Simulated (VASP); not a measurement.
YN: band gap against strain

YN (rock salt, Fm-3m, 14.750 Å³/atom and stress up to 0.16 GPa in the relaxed cell, cube axes along x, y and z) under an equal strain ε along all three axes. PBE in VASP (plane waves, PAW), 600 eV, 12×12×12 Γ-centred mesh, Gaussian smearing 0.05 eV; ions are relaxed, or left where forces stay under 0.02 eV/Å, within the symmetry of each cell. Gaps are the smallest on the run's k-mesh, which can miss an edge that lies off it, without spin-orbit coupling; in all rows the valence edge lies at Γ and the conduction edge at about 1.3 Å⁻¹ from Γ. Runs with a gap under 0.1 eV are left out.

Here s stands for strain and Eg for gap.

| strain (%) | gap (eV) |
|---|---|
| -1.50 | 0.13 |
| -1.00 | 0.15 |
| -0.50 | 0.18 |
| 0.00 | 0.21 |
| 0.50 | 0.23 |
| 1.00 | 0.25 |
| 1.50 | 0.28 |
| 3.00 | ? |

Fit Eg against s with a straight line, and predict the withheld value at s = 3.00.

Means: s 0, Eg 0.204. About the means, the sum of products is 0.35000 and the sum of squares of s is 7.0000; the slope is their ratio. Least squares gives Eg = 0.204 + 0.0500·s. Residuals (row less fit): 0.001, -0.004, 0.001, 0.006, 0.001, -0.004, 0.001; standard error 0.004 (degrees of freedom: 5). Over these rows the gap moves by 5.0 ± 0.1 eV per unit strain, or 1.7 eV per unit of ln V. At the withheld row, Eg = 0.204 + 0.0500 × 3.0 = 0.354 eV. The calculation gives 0.34 eV, 0.014 eV below the prediction (6.7 % of the range of Eg in the table). The row lies outside the fitted rows, so this is an extrapolation. The scatter of the fitted rows lies at the last printed digit.

Other structures, which can take over under pressure, weren't tried. Rows are the converged runs of the series near zero and its far end, less any whose ions stayed unrelaxed beside relaxed ones; series whose fitted rows scatter by over a few per cent of the range, as at a crossing or softening among them, aren't shown in this form. Most that stay on the fit to the last digits aren't either.
